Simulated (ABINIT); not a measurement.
Worked example: self-consistent single point of N₂ (P2_13, 8 atoms in the cell) in ABINIT.

Computed with PBE, norm-conserving pseudopotentials (PseudoDojo nc-sr-05 PBE standard) (plane waves; ABINIT 10.0.3).

The change in words: lattice scaled by 0.98. Reference geometry:
```
CELL_PARAMETERS angstrom
      5.81510     0.00000     0.00000
      0.00000     5.81510     0.00000
      0.00000     0.00000     5.81510
ATOMIC_POSITIONS crystal
  N  0.06390 0.06390 0.06390
  N  0.43610 0.93610 0.56390
  N  0.56390 0.43610 0.93610
  N  0.93610 0.56390 0.43610
  N  0.95414 0.95414 0.95414
  N  0.54586 0.04586 0.45414
  N  0.45414 0.54586 0.04586
  N  0.04586 0.45414 0.54586
```

Reference input (self-consistent single point, DFT, PBE, plane waves, norm-conserving pseudopotentials (PseudoDojo nc-sr-05 PBE standard)): pseudos = [N.upf]; ecut = 84 Ry; ixc = 11; occopt = 3; tsmear = 0.00073499 Ha; ngkpt = 6 6 6; nshiftk = 1; shiftk = 0 0 0; potentials = PseudoDojo nc-sr-05 PBE standard; nband = 27; kptopt = 1; nstep = 100. This run's input differs from it in these lines:

```diff
@@ -5,5 +5,5 @@
 rprim
-        10.9889463873    0.0000000000    0.0000000000
-         0.0000000000   10.9889463873    0.0000000000
-         0.0000000000    0.0000000000   10.9889463873
+        10.7691674596    0.0000000000    0.0000000000
+         0.0000000000   10.7691674596    0.0000000000
+         0.0000000000    0.0000000000   10.7691674596
 natom 8
```

Log, with long lists cut:

```
--- !BeginCycle
solver: {iscf: 7, nstep: 100, nline: 4, wfoptalg: 0, }
tolerances: {tolvrs: 1.00E-11, }
...

     iter   Etot(hartree)      deltaE(h)  residm     vres2
 ETOT  1  -82.788590196814    -8.279E+01 1.177E-01 6.201E+02
 ETOT  2  -82.975745710861    -1.872E-01 9.506E-03 3.816E+01
 ETOT  3  -82.983048175282    -7.302E-03 9.622E-04 1.379E+00
 ETOT  4  -82.983097499122    -4.932E-05 3.434E-04 5.567E-02
 ETOT  5  -82.983097980764    -4.816E-07 2.196E-04 1.210E-02
   [... 4 lines left out ...]
 ETOT 10  -82.983099361340    -1.693E-11 1.592E-04 3.281E-09
 ETOT 11  -82.983099361347    -6.580E-12 1.006E-04 3.011E-10
 ETOT 12  -82.983099361344     2.643E-12 1.231E-04 2.060E-11
 ETOT 13  -82.983099361343     1.563E-12 8.506E-05 1.062E-12
 At SCF step   13       vres2   =  1.06E-12 < tolvrs=  1.00E-11 =>converged.

 Cartesian components of stress tensor (hartree/bohr^3)
  sigma(1 1)= -1.36672247E-04  sigma(3 2)=  0.00000000E+00
  sigma(2 2)= -1.36672247E-04  sigma(3 1)=  0.00000000E+00
  sigma(3 3)= -1.36672247E-04  sigma(2 1)=  0.00000000E+00

 ----iterations are completed or convergence reached----

 reduced coordinates (array xred) for    8 atoms
       0.063900000000      0.063900000000      0.063900000000
       0.436100000000      0.936100000000      0.563900000000
       0.563900000000      0.436100000000      0.936100000000
       0.936100000000      0.563900000000      0.436100000000
       0.954140000000      0.954140000000      0.954140000000
       0.545860000000      0.045860000000      0.454140000000
   [... lines left out ...]
 Fermi (or HOMO) energy (hartree) =  -0.16339   Average Vxc (hartree)=  -0.23367
   [... lines left out ...]
total_energy        : -8.29830993613429E+01
total_energy_eV     : -2.25808497061402E+03
band_energy         : -1.72758395671837E+01
...

-Cartesian components of stress tensor (GPa)         [Pressure=  4.0210E+00 GPa]
- sigma(1 1)= -4.02103566E+00  sigma(3 2)=  0.00000000E+00
- sigma(2 2)= -4.02103566E+00  sigma(3 1)=  0.00000000E+00
- sigma(3 3)= -4.02103566E+00  sigma(2 1)=  0.00000000E+00

 Calculation completed.
```

The run converged in 13 iterations. Against the reference run the free energy goes up by 16.4 meV/atom, the pressure goes from -0.20 to 4.02 GPa, the largest force goes from 0.409 to 2.880 eV/Å and the gap on the mesh goes from 7.460 to 7.639 eV.

The starting cell comes from a database of computed structures (which also holds hypothetical and non-ambient phases and stackings), without a prior relaxation at this level. For this run, on top of that: lattice scaled by 0.98. The fractional coordinates were held, so the N–N bonds inside the molecules shrank by the same factor. Most of the pressure of about 4 GPa comes from these squeezed bonds, so it doesn't show how hard it is to push the molecules together. Forces in this geometry exceed 1 eV/Å.

Cost on one core of a shared machine: roughly 5 min.
